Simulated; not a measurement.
Starting geometry of a relaxation of a model of amorphous B$_{14}$Te$_{42}$, as a machine-learned potential (CHGNet) left it. It is a model cell: composition and starting density were chosen by hand, and all elements were melted together.

```
BTe3
1.0
   12.04872     0.00000     0.00000
    0.00000    12.04872     0.00000
    0.00000     0.00000    12.04872
B Te
14 42
Direct
  0.02924   0.57801   0.76580
  0.42271   0.58614   0.46083
  0.12045   0.78713   0.69598
  0.68544   0.09163   0.45994
  0.39291   0.46908   0.38150
  0.90097   0.11761   0.12503
  0.24098   0.87000   0.67873
  0.63528   0.70927   0.97266
  0.53039   0.58647   0.55706
  0.39389   0.62465   0.59496
  0.56232   0.80553   0.05758
  0.11477   0.64089   0.66652
  0.99146   0.44373   0.80451
  0.97775   0.32028   0.72701
  0.26416   0.52763   0.66773
  0.07634   0.04849   0.38111
  0.63880   0.27847   0.89181
  0.98635   0.05396   0.97715
  0.01062   0.21365   0.23295
  0.94536   0.62973   0.18168
  0.30984   0.19521   0.05277
  0.25851   0.96169   0.52347
  0.75369   0.21519   0.10083
  0.73037   0.81025   0.85852
  0.35695   0.29971   0.44406
  0.85315   0.55561   0.75520
  0.08108   0.72041   0.86284
  0.72874   0.57229   0.04681
  0.47102   0.20827   0.74819
  0.51291   0.41418   0.26494
  0.60741   0.43329   0.60027
  0.38940   0.84580   0.02552
  0.58036   0.03318   0.32257
  0.85186   0.59918   0.39673
  0.97347   0.88447   0.65760
  0.13396   0.76409   0.18931
  0.35199   0.07291   0.23839
  0.12716   0.21979   0.69995
  0.84664   0.00402   0.47697
  0.99150   0.33248   0.54741
  0.87784   0.93793   0.14518
  0.01919   0.40373   0.97223
  0.58915   0.96627   0.97478
  0.70161   0.27078   0.43910
  0.26371   0.40566   0.96388
  0.28527   0.61527   0.09071
  0.59401   0.04771   0.60977
  0.54961   0.57336   0.89443
  0.22616   0.44075   0.31552
  0.84100   0.21072   0.76677
  0.39559   0.73260   0.37543
  0.59302   0.78324   0.23191
  0.40425   0.77436   0.69318
  0.26369   0.00757   0.79300
  0.06698   0.66717   0.49694
  0.67030   0.69393   0.53524
```

These are PBE-D3(BJ), scalar-relativistic without spin-orbit coupling, PAW (unnamed code default set, large-core Te) (plane waves to 420 eV) values and carry that method's errors. Sampling: one k-point at (1/4, 1/4, 1/4); Fermi-Dirac width 0.05 eV; no spin polarisation. The cell may change its volume, not its shape.

Bonds are counted up to B-B 1.90 Å, B-Te 2.56 Å, Te-Te 3.10 Å.

Q: What does the relaxation do?

A: The energy falls by 224 meV/atom in 62 steps, and the largest force component goes from 2.40 to 0.023 eV/Å. Self-consistency was reached. The volume changes by -13.2 %, to 1518.5 Å³ (the energy change holds a step of up to some meV/atom where a fresh plane-wave basis is taken at the new cell). Stress components of up to 0.2 GPa stay. Mean coordination at one set of cut-offs (metal atoms count anions alone where O, N, F or Cl are present): B 4.00 to 3.79, Te 2.10 to 2.31.

Q: Which 12 atoms move most, and how (Å, apart from the cell's own change and a common shift)?

A: 
| atom | dx | dy | dz |
|---|---|---|---|
| Te38 | -1.06 | -1.34 | -1.02 |
| Te33 | 0.49 | 0.91 | -1.14 |
| Te37 | 0.21 | 1.24 | 0.88 |
| Te36 | -0.60 | 1.27 | -0.41 |
| Te20 | 1.13 | -0.42 | -0.78 |
| Te45 | 0.76 | -1.07 | -0.13 |
| Te25 | -0.75 | 0.38 | 0.84 |
| Te28 | -0.49 | 0.01 | 1.08 |
| Te46 | 0.36 | -0.34 | -1.00 |
| Te29 | -0.62 | -0.67 | -0.58 |
| Te21 | -0.06 | -1.00 | 0.30 |
| Te52 | -0.30 | 0.86 | 0.44 |
